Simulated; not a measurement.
wurtzite AlN, (10-10) cell, strained to SiC +3.0% (held in plane at the lattice of SiC strained by +3 %): strain +1.74 and +4.15 % in plane, -1.46 % along the normal after relaxing.

```yaml
crystal:
  lattice:
    - [3.18469, 0.00000, 0.00000]
    - [0.00000, 5.22645, 0.00000]
    - [0.00000, 0.00000, 5.34234]
  atoms:
    - { symbol: Al, position: [0.00000, 0.00003, 0.00076] }
    - { symbol: N, position: [0.00000, 0.37597, 0.00298] }
    - { symbol: Al, position: [0.50000, 0.50003, 0.16591] }
    - { symbol: N, position: [0.50000, 0.87597, 0.16369] }
    - { symbol: Al, position: [0.50000, 0.00003, 0.50076] }
    - { symbol: N, position: [0.50000, 0.37597, 0.50298] }
    - { symbol: Al, position: [0.00000, 0.50003, 0.66591] }
    - { symbol: N, position: [0.00000, 0.87597, 0.66369] }
```

Levels used, each named beside its values: PBE (plane waves to 420 eV, PAW); r2SCAN (plane waves to 500 eV, PAW); HSE06 (plane waves to 420 eV, PAW). Geometries and values that name no level are of the first. No spin–orbit coupling; PBE gaps are too small against experiment. Its k-point mesh 10×6×6, Fermi–Dirac width 0.01 eV. HSE06 ran on meshes of its own (6×4×4); its edges and gaps are taken over the mesh and over extra points off it, mostly where PBE has its edges.

All levels ran on one geometry.

```json
[
 {"level": "PBE", "mesh": "10×6×6", "gap (eV)": "3.59", "valence edge over the mean potential (eV)": "3.34", "conduction edge (eV)": "6.93"},
 {"level": "r2SCAN", "mesh": "10×6×6", "gap (eV)": "4.21", "valence edge over the mean potential (eV)": "3.08", "conduction edge (eV)": "7.29"},
 {"level": "HSE06", "mesh": "6×4×4", "gap (eV)": "(withheld)", "valence edge over the mean potential (eV)": "(withheld)", "conduction edge (eV)": "(withheld)"}
]
```

Problem. Some entries are withheld; supply them.

Solution. 
- HSE06, gap (eV): 4.91
- HSE06, valence edge over the mean potential (eV): 2.42
- HSE06, conduction edge (eV): 7.33
